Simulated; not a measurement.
For NbN (P-6m2, No. 187), PBE (PAW) gives:

| Item | Result |
|---|---|
| lattice parameter a | 2.961 Å |
| lattice parameter c | 2.882 Å |
| bulk modulus B0 | 312 GPa |
| cohesive energy | 7.27 eV/atom |

Task: What does r²SCAN (plane waves, PAW) give for the same quantities?

Result: 
- lattice constant a: 2.953 Å (drops by 0.3 %)
- lattice parameter c: 2.876 Å (shrinks by 0.2 %)
- bulk modulus: 330 GPa (grows by 5.8 %)
- cohesive energy: 6.94 eV/atom (decreases by 0.33 eV/atom)

Changes are worked out from the printed values.

Unless a cell is named, each level is at its own relaxed cell (PBE 10.94, r²SCAN 10.86 Å³/atom).

The crystal itself was run without spin with PBE, r²SCAN; a magnetic state was not tried in these runs.

Caveats: the bulk modulus is −V dP/dV from two relaxed cells at ±2 % in volume (PBE, r²SCAN). The program's density-functional and Hartree–Fock values are scalar-relativistic unless marked +SOC, with PAW data made under PBE.
